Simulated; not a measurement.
Crystal: BaO (Fm-3m, rock salt, 2 atoms a cell, 21.7 Å³ an atom); both levels run on this one cell.

Complex bands along the normal of (001) by the program (plane waves, PAW, no spin-orbit coupling). r2SCAN gives a gap of 2.44 eV and a slowest mid-gap decay of 0.271 1/Å.

Q: What does PBE give on the same cell, and what does that do to the current through 2 nm?

A: Gap 2.11 eV, κ = 0.252 1/Å. The mid-gap transmission through 2 nm changes by exp(2 × 20 × (0.271 − 0.252)) = a factor of 2.1 against r2SCAN.

The program is a code for electronic structure.
